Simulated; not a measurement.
**P under a change: biaxial strain +1.00 %, plane normal [001], relaxed out of plane**

The parent structure is black phosphorus, P (space group Cmce, No. 64; a = 3.3227 Å, b = 10.1867 Å, c = 4.1593 Å; layered, stacked along the Cartesian y axis; relaxed with 0.1 eV smearing). Axes: x, y, z lie along a, b, c of the conventional cell.

One thing is altered: biaxial strain +1.00 %, plane normal [001], relaxed out of plane (Cartesian); in-plane vectors clamped, the third vector and the atoms free.

Calculations: PBE-D3(BJ), without spin-orbit coupling. Γ-centred 18×18×14 mesh, Fermi–Dirac width 0.1 eV.

| quantity | base | changed | shift |
|---|---|---|---|
| volume per atom | 17.60 Å³ | 17.75 Å³ | +0.15 Å³ |
| space group | Cmce (No. 64) | Cmce (No. 64) | – |
| shortest interatomic distance | 2.228 Å | 2.236 Å | +0.008 Å |
| pressure (mean of the normal stresses, compression positive) | 0.0 GPa | -0.7 GPa | -0.7 GPa |
| band gap | zero | zero | – |
| out-of-plane strain | – | -1.13 % | – |
| mean in-plane stress (compression positive) | – | -1.1 GPa | – |

Final structure (turned so that z lies along the plane normal):

```xyz
4
Lattice="3.3559 0.0000 0.0000 1.6780 5.1443 0.0000 0.0000 0.0000 4.1123" Properties=species:S:1:pos:R:3 pbc="T T T"
P      3.3559     1.0877     0.2890
P      1.6780     4.0566     3.8233
P      1.6780     1.0877     1.7671
P      3.3559     4.0566     2.3452
```

Cost of the whole job for the changed cell (relaxation, final SCF and bands): very roughly 2.4 core-minutes.

Stability against distortions was not tested. The zero gap is a miss of this level of theory: real black phosphorus is a narrow-gap semiconductor at ambient pressure.
